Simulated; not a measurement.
## Several settings converged on a (110) slab of CsAu (cut from a parent of space group no. 221; 8 atoms in the cell)

```xyz
8
Lattice="4.3043 0.0000 0.0000 0.0000 6.0871 0.0000 0.0000 0.0000 23.1307" Properties=species:S:1:pos:R:3 pbc="T T T"
Cs     0.0000     3.0436     7.0000
Au     2.1521     0.0000     7.0000
Cs     0.0000     0.0000    10.0436
Au     2.1521     3.0436    10.0436
Cs     0.0000     3.0436    13.0872
Au     2.1521     0.0000    13.0872
Cs     0.0000     0.0000    16.1307
Au     2.1521     3.0436    16.1307
```

Base method: LDA (PW92), default PAW files made with PBE (plane waves).

Base settings: basis.ecutwfc = 420 eV; kpoints.mp_grid.grid = 4 3 1; hamiltonian.xc = lda; hamiltonian.pseudopotentials = {kind: paw} (the program's default PAW files); scf.occupations.method = fermi_dirac; scf.occupations.width = 0.02 eV.

The count of work is k-points × plane waves × bands × iterations; it is no time. Core times come from one kind of shared machine, to one figure; runs under 30 s give none.

**The k-point mesh**

Only quantities that move along the ladder and can be compared are tabulated.

| kpoints.mp_grid.grid | free energy less the last step's (meV/atom) | largest difference of a force vector from the last step's (eV/Å) | gap on the mesh (eV) | count of work / last | core time / last (rough) |
|---|---|---|---|---|---|
| 2 1 1 | 63.92 | 0.057 | 1.378 | 0.042 | – |
| 2 2 1 | 65.89 | 0.060 | 1.379 | 0.083 | – |
| 3 2 1 | -5.38 | 0.013 | 1.909 | 0.083 | – |
| 4 3 1 | 2.28 | 0.005 | 1.416 | 0.12 | – |
| 5 4 1 | -0.53 | 0.001 | 1.657 | 0.19 | – |
| 6 4 1 | 0.26 | 0.001 | 1.419 | 0.22 | 0.2 |
| 7 5 1 | -0.05 | 0.000 | 1.585 | 0.22 | 0.2 |
| 8 6 1 | 0.02 | 0.000 | 1.419 | 0.42 | 0.4 |
| 9 7 1 | -0.01 | 0.000 | 1.494 | 0.42 | 0.4 |
| 11 8 1 | 0.00 | 0.000 | 1.480 | 0.62 | 0.6 |
| 12 9 1 | 0.00 | 0.000 | 1.398 | 0.73 | 0.7 |
| 14 10 1 | 0.00 | 0.000 | 1.419 | 1.0 | 1 |

Coarsest kpoints.mp_grid.grid that holds the free energy within 5 meV/atom of the last step, with all finer ones: 4 3 1, at 0.12 of the last step's count of work; the step before is off by 5.4 meV/atom.

Coarsest kpoints.mp_grid.grid that holds the forces within 0.02 eV/Å of the last step, with all finer ones: 3 2 1, at 0.083 of the last step's count of work; the step before is off by 0.060 eV/Å.

The gap on the mesh jumps up and down from mesh to mesh; it is no smooth measure of convergence.

**The depth of the slab**

On the (110) slab of CsAu (cut from a parent of space group no. 221; 2 atoms in the cell), and deeper slabs.

Surface energy = (E_slab − N e_bulk)/2A, with e_bulk from the bulk crystal on its finest mesh (120 k-points); errors per atom of slab and bulk, whose meshes differ, grow with N.

The mesh stays at the base's, so the ladder's end is converged at best in this setting alone.

Only quantities that move along the ladder and can be compared are tabulated.

| atoms | unrelaxed surface energy (J/m²) | gap on the mesh (eV) | count of work / last | core time / last (rough) |
|---|---|---|---|---|
| 2 | 0.278 | 2.006 | 0.038 | – |
| 4 | 0.249 | 1.950 | 0.087 | – |
| 6 | 0.255 | 1.570 | 0.15 | – |
| 8 | 0.256 | 1.416 | 0.27 | – |
| 10 | 0.257 | 1.299 | 0.38 | – |
| 12 | 0.259 | 1.226 | 0.51 | 0.5 |
| 16 | 0.262 | 1.132 | 0.82 | 0.8 |
| 18 | 0.263 | 1.101 | 1.0 | 1 |

State of the unrelaxed surface energy at the end of the ladder: still drifting one way, by 0.004 J/m² over the last two steps, so the last step is no safe reference. A steady drift with N is what an error per atom from the unequal meshes of slab and bulk gives; it need not come from the surface itself.

Smallest size that holds the gap on the mesh within 0.1 eV of the last step, with all finer ones: 16; the step before is off by 0.12 eV. The gap still falls at every step, so this is closeness to the deepest slab run, not to the limit of a thick slab.

On the base run: the starting cell comes from a database of computed structures (which also holds hypothetical and non-ambient phases and stackings), without a prior relaxation at this level. The slab is cut from that crystal, and its faces are unrelaxed. Its lattice was rescaled by up to half a per cent. Spin-orbit coupling is off.

Keys are those of the program.
